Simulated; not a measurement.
Starting structure for F on the 1x1 (100) surface of fcc Cu, one in a 2x2 cell, started at the site 'hollow Cu-Cu-Cu-Cu over Cu at depth 1.8 Å'.

```
CELL_PARAMETERS angstrom
      5.13360     0.00000     0.00000
      0.00000     5.13360     0.00000
      0.00000     0.00000    24.50000
ATOMIC_POSITIONS crystal
  Cu 0.25000 0.25000 0.39086
  Cu 0.25000 0.75000 0.39086
  Cu 0.75000 0.25000 0.39086
  Cu 0.75000 0.75000 0.39086
  Cu 0.00000 0.00000 0.46272
  Cu 0.00000 0.50000 0.46272
  Cu 0.50000 0.00000 0.46272
  Cu 0.50000 0.50000 0.46272
  Cu 0.25000 0.25000 0.53728
  Cu 0.25000 0.75000 0.53728
  Cu 0.75000 0.25000 0.53728
  Cu 0.75000 0.75000 0.53728
  Cu 0.00000 0.00000 0.60914
  Cu 0.00000 0.50000 0.60914
  Cu 0.50000 0.00000 0.60914
  Cu 0.50000 0.50000 0.60914
  F  0.25000 0.25000 0.64097
```

All values below come from PBE (plane waves to 420 eV, PAW).

Set-up: 17 atoms, 5.3 Å thick at the start under the adsorbate (thin: gaps and levels are the slab's own); mesh 6x6x1; 0.1 eV smearing; dipole correction on; 8 atoms held, the rest relaxed; symmetry of the start imposed; no spin, no spin-orbit, no U, no dispersion correction. Held atoms (counted from 1): 1, 2, 3, 4, 5, 6, 7, 8.

Question: Which atoms move most when this structure relaxes, how far, and what energy is gained?

Answer: the energy falls by 0.86 eV. At the end it is bonded to 4 Cu. In PBE this state lies 0.08 eV over the lowest of the starts that converged ('bridge Cu-Cu (span 2.6 Å)'). Moves over a fifth of the largest (Å, atoms counted from 1):

```json
[
 {"atom": "F17", "Δx": "0.00", "Δy": "0.00", "Δz": "0.51"}
]
```

Path of the relaxation:

| step | E − E_final (eV) | largest force component (eV/Å) |
|---|---|---|
| 1 | 0.856 | 3.216 |
| 2 | 0.411 | 2.195 |
| 3 | 0.060 | 0.761 |
| 4 | 0.003 | 0.070 |
| 5 | 0.000 | 0.010 |
